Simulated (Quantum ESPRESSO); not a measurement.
# Quantum ESPRESSO run on TiPt₃ (P6_3/mmc, 8 atoms in the cell): self-consistent single point

Method of the run: LDA (PZ), GBRV 1.5 ultrasoft (LDA) pseudopotentials (plane waves; Quantum ESPRESSO).

Input:

```fortran
&control
   calculation = 'scf'
   prefix = 'pwscf'
   outdir = './tmp/'
   pseudo_dir = './'
   tprnfor = .true.
   tstress = .true.
/
&system
   ibrav = 0
   nat = 8
   ntyp = 2
   ecutwfc = 50
   ecutrho = 400
   occupations = 'smearing'
   smearing = 'gaussian'
   degauss = 0.0073499
/
&electrons
   conv_thr = 1.0d-9
   mixing_beta = 0.7
/
ATOMIC_SPECIES
Ti    47.8670  ti_lda_v1.4.uspp.F.UPF
Pt   195.0840  pt_lda_v1.4.uspp.F.UPF
ATOMIC_POSITIONS alat
Ti    0.00000000    0.57735027    0.60428530
Ti    0.50000000    0.28867514    0.20142843
Pt    0.00000000    0.28960756    0.20142843
Pt    0.50000000    0.57641785    0.60428530
Pt    0.74919250    0.14480378    0.60428530
Pt   -0.24919250    0.72122163    0.20142843
Pt    0.24919250    0.72122163    0.20142843
Pt    0.25080750    0.14480378    0.60428530
K_POINTS automatic
5 5 5  0 0 0
CELL_PARAMETERS bohr
  10.71389137     0.00000000     0.00000000
  -5.35694569     9.27850210     0.00000000
   0.00000000     0.00000000     8.63232941
```

Log, with long lists cut:

```
     Message from routine setup:
     using ibrav=0 with symmetry is DISCOURAGED, use correct ibrav instead
     G-vector sticks info
     --------------------
     sticks:   dense  smooth     PW     G-vecs:    dense   smooth      PW
     Sum        3169    1585    439               115903    40851    6243

     bravais-lattice index     =            0
     lattice parameter (alat)  =      10.7139  a.u.
     unit-cell volume          =     858.1301 (a.u.)^3
     number of atoms/cell      =            8
     number of atomic types    =            2
     number of electrons       =       120.00
     number of Kohn-Sham states=           72
     kinetic-energy cutoff     =      50.0000  Ry
     charge density cutoff     =     400.0000  Ry
     scf convergence threshold =      1.0E-09
     mixing beta               =       0.7000
     number of iterations used =            8  plain     mixing
     Exchange-correlation=  SLA  PZ   NOGX NOGC
                           (   1   1   0   0   0   0   0)

     crystal axes: (cart. coord. in units of alat)
               a(1) = (   1.000000   0.000000   0.000000 )
               a(2) = (  -0.500000   0.866025   0.000000 )
               a(3) = (   0.000000   0.000000   0.805714 )

     reciprocal axes: (cart. coord. in units 2 pi/alat)
               b(1) = (  1.000000  0.577350 -0.000000 )
               b(2) = (  0.000000  1.154701  0.000000 )
               b(3) = (  0.000000 -0.000000  1.241136 )

     ./ti_lda_v1.4.uspp.F.UPF
     Pseudo is Ultrasoft + core correction, Zval = 12.0
     Using radial grid of  851 points,  6 beta functions with:
     Q(r) pseudized with  6 coefficients,  rinner =    1.000   1.000   1.000
                                                       1.000   1.000

     ./pt_lda_v1.4.uspp.F.UPF
     Pseudo is Ultrasoft + core correction, Zval = 16.0
     Using radial grid of  985 points,  6 beta functions with:
     Q(r) pseudized with  8 coefficients,  rinner =    1.300   1.300   1.300
                                                       1.300   1.300

     atomic species   valence    mass     pseudopotential
     Ti               12.00    47.86700     Ti( 1.00)
     Pt               16.00   195.08400     Pt( 1.00)

     24 Sym. Ops., with inversion, found (12 have fractional translation)

   Cartesian axes

     site n.     atom                  positions (alat units)
         1        Ti     tau(   1) = (   0.0000000   0.5773503   0.6042853  )
         2        Ti     tau(   2) = (   0.5000000   0.2886751   0.2014284  )
         3        Pt     tau(   3) = (   0.0000000   0.2896076   0.2014284  )
         4        Pt     tau(   4) = (   0.5000000   0.5764179   0.6042853  )
         5        Pt     tau(   5) = (   0.7491925   0.1448038   0.6042853  )
         6        Pt     tau(   6) = (  -0.2491925   0.7212216   0.2014284  )
         7        Pt     tau(   7) = (   0.2491925   0.7212216   0.2014284  )
         8        Pt     tau(   8) = (   0.2508075   0.1448038   0.6042853  )

     number of k points=    15  Gaussian smearing, width (Ry)=  0.0073
                       cart. coord. in units 2pi/alat
        k(    1) = (   0.0000000   0.0000000   0.0000000), wk =   0.0160000
        k(    2) = (   0.0000000   0.0000000   0.2482271), wk =   0.0320000
        k(    3) = (   0.0000000   0.0000000   0.4964542), wk =   0.0320000
   [... 12 lines left out ...]

     Dense  grid:   115903 G-vectors     FFT dimensions: (  72,  72,  60)

     Smooth grid:    40851 G-vectors     FFT dimensions: (  50,  50,  40)

     Initial potential from superposition of free atoms

     starting charge     114.9999, renormalised to     120.0000

     negative rho (up, down):  1.112E+00 0.000E+00

     Self-consistent Calculation

     iteration #  1     ecut=    50.00 Ry     beta= 0.70
     Davidson diagonalization with overlap
     ethr =  1.00E-02,  avg # of iterations =  2.0

     negative rho (up, down):  9.317E-01 0.000E+00

     total energy              =   -1456.12350836 Ry
     estimated scf accuracy    <      63.94610631 Ry

     iteration #  2     ecut=    50.00 Ry     beta= 0.70
     Davidson diagonalization with overlap
     ethr =  1.00E-02,  avg # of iterations =  6.7

     negative rho (up, down):  9.760E-01 0.000E+00

     total energy              =   -1479.30862938 Ry
     estimated scf accuracy    <     253.12893876 Ry

     iteration #  3     ecut=    50.00 Ry     beta= 0.70
     Davidson diagonalization with overlap
     ethr =  1.00E-02,  avg # of iterations =  4.3

     negative rho (up, down):  1.002E+00 0.000E+00

     total energy              =   -1505.65449616 Ry
     estimated scf accuracy    <      17.51653925 Ry

   [... 18 blocks of this kind left out ...]

     iteration # 22     ecut=    50.00 Ry     beta= 0.70
     Davidson diagonalization with overlap
     ethr =  1.71E-11,  avg # of iterations =  4.5

     negative rho (up, down):  1.013E+00 0.000E+00

     total energy              =   -1503.78020105 Ry
     estimated scf accuracy    <          6.0E-09 Ry

     iteration # 23     ecut=    50.00 Ry     beta= 0.70
     Davidson diagonalization with overlap
     ethr =  5.01E-12,  avg # of iterations =  1.9

     negative rho (up, down):  1.013E+00 0.000E+00

     End of self-consistent calculation

          k = 0.0000 0.0000 0.0000 (  5107 PWs)   bands (ev):

   -37.8166 -37.8150 -33.5870 -33.5660 -33.5278 -33.5015 -33.5015 -33.4835
   -33.4835 -33.4716 -33.4716 -33.4157 -33.3417 -33.3417 -33.3197 -33.3070
   -33.3070 -33.3006 -33.3006 -33.3005 -14.3684 -14.3684 -14.3594 -14.3594
   -14.2874 -14.2784  10.0868  12.8819  13.3453  13.3453  13.3645  13.4799
    13.4799  13.5954  13.7582  14.2019  14.2019  15.5252  15.8006  15.8006
    16.0496  16.1973  16.1973  16.2178  16.4303  16.4303  16.8804  16.8804
    16.9648  16.9648  17.4276  17.4276  17.5039  17.5039  18.0474  18.4295
    19.0939  19.2346  19.3418  19.4046  20.4944  20.4944  20.6128  20.6128
    20.6149  20.6149  21.1574  21.1574  21.9635  21.9635  22.5514  22.9221

          k = 0.0000 0.0000 0.2482 (  5113 PWs)   bands (ev):

   -37.8167 -37.8153 -33.5858 -33.5679 -33.5332 -33.5332 -33.5061 -33.5011
   -33.5011 -33.4247 -33.4247 -33.4066 -33.3395 -33.3395 -33.3289 -33.3214
   -33.3074 -33.3074 -33.2999 -33.2999 -14.3671 -14.3671 -14.3597 -14.3597
   -14.2876 -14.2805  10.4557  12.7976  13.0867  13.0867  13.2149  13.4449
    13.6026  13.6026  14.4242  14.6699  14.6699  14.9369  14.9369  15.1157
    15.7889  16.3646  16.3646  16.4522  16.6804  16.6804  16.7300  16.7300
    16.8530  16.8530  17.5357  17.7180  17.7180  18.4197  18.4197  18.7363
    18.8736  18.9681  19.2057  19.3818  20.3880  20.3880  20.5911  20.5911
    20.6168  20.6168  20.7807  20.7807  21.6148  21.6148  22.0590  22.7501

   [... 13 blocks of this kind left out ...]

     the Fermi energy is    19.3813 ev

!    total energy              =   -1503.78020105 Ry
     estimated scf accuracy    <          5.4E-10 Ry
     smearing contrib. (-TS)   =      -0.00104468 Ry
     internal energy E=F+TS    =   -1503.77915637 Ry

     The total energy is F=E-TS. E is the sum of the following terms:
     one-electron contribution =    -230.27251838 Ry
     hartree contribution      =     203.84839716 Ry
     xc contribution           =    -376.05444383 Ry
     ewald contribution        =   -1101.30059132 Ry

     convergence has been achieved in  23 iterations

     negative rho (up, down):  1.013E+00 0.000E+00

     Forces acting on atoms (cartesian axes, Ry/au):

     atom    1 type  1   force =     0.00000000    0.00000000    0.00000000
     atom    2 type  1   force =     0.00000000   -0.00000000    0.00000000
     atom    3 type  2   force =     0.00000000   -0.00191722    0.00000000
     atom    4 type  2   force =     0.00000000    0.00191722    0.00000000
     atom    5 type  2   force =     0.00166036   -0.00095861   -0.00000000
     atom    6 type  2   force =    -0.00166036    0.00095861   -0.00000000
     atom    7 type  2   force =     0.00166036    0.00095861    0.00000000
     atom    8 type  2   force =    -0.00166036   -0.00095861   -0.00000000

     Total force =     0.004696     Total SCF correction =     0.000021

     negative rho (up, down):  1.013E+00 0.000E+00
          total   stress  (Ry/bohr**3)                   (kbar)     P=     -207.46
  -0.00140336  -0.00000000   0.00000000         -206.44       -0.00        0.00
  -0.00000000  -0.00140336  -0.00000000           -0.00     -206.44       -0.00
   0.00000000  -0.00000000  -0.00142408            0.00       -0.00     -209.49

   JOB DONE.
```

The run converged in 23 iterations.

The starting cell comes from a database of computed structures (which also holds hypothetical and non-ambient phases and stackings), without a prior relaxation at this level. Its lattice was rescaled by a random factor within 2.5 % of one. Spin polarisation is off. With a pressure of about -21 GPa the cell is away from its equilibrium volume at this level.

Cost on one core of a shared machine: roughly 3 min.
